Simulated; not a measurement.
The parent structure is BaTiO$_{3}$ in the cubic perovskite structure (space group Pm-3m, No. 221).

```cif
data_BaO3Ti
_chemical_formula_sum 'Ba1 Ti1 O3'
_space_group_name_H-M_alt 'P 1'
_space_group_IT_number 1
_cell_length_a 3.93456
_cell_length_b 3.93456
_cell_length_c 3.93456
_cell_angle_alpha 90.000
_cell_angle_beta 90.000
_cell_angle_gamma 90.000
loop_
_space_group_symop_operation_xyz
  'x, y, z'
loop_
_atom_site_label
_atom_site_type_symbol
_atom_site_fract_x
_atom_site_fract_y
_atom_site_fract_z
_atom_site_occupancy
Ba1 Ba 0.00000 0.00000 0.00000 1
Ti1 Ti 0.50000 0.50000 0.50000 1
O1 O 0.50000 0.00000 0.50000 1
O2 O 0.00000 0.50000 0.50000 1
O3 O 0.50000 0.50000 0.00000 1
```

Method: LDA, PAW, 420 eV (spin-orbit coupling left out).

Strains are applied to the cell and any free atomic positions relax.

One change was made to it. Results:

The smallest direct gap falls by 0.01 eV, from 1.87 eV to 1.86 eV; the mean deformation potential ΔEg/Δln V of the fundamental gap, which is indirect (R to Γ), amounts to -2.0 eV; the energy rises by 2.4 meV/atom.

**Question.** What was done to the base?
(A) isotropic strain +0.60 %
(B) isotropic strain +1.20 %
(C) isotropic strain +3.00 %
(D) isotropic strain +2.40 %

**Answer.** A, isotropic strain +0.60 %. For comparison, the energy relative to the base in the other runs: isotropic strain +3.00 % gives +54 meV/atom; isotropic strain +2.40 % gives +36 meV/atom; isotropic strain +1.20 % gives +9.3 meV/atom.

No phonon test of stability was made. The final runs are not spin-polarised. Many cubic perovskites are stable only at high temperature; tilts and polar distortions were not tested. This is not the structure that BaTiO3 has at room temperature and ambient pressure.
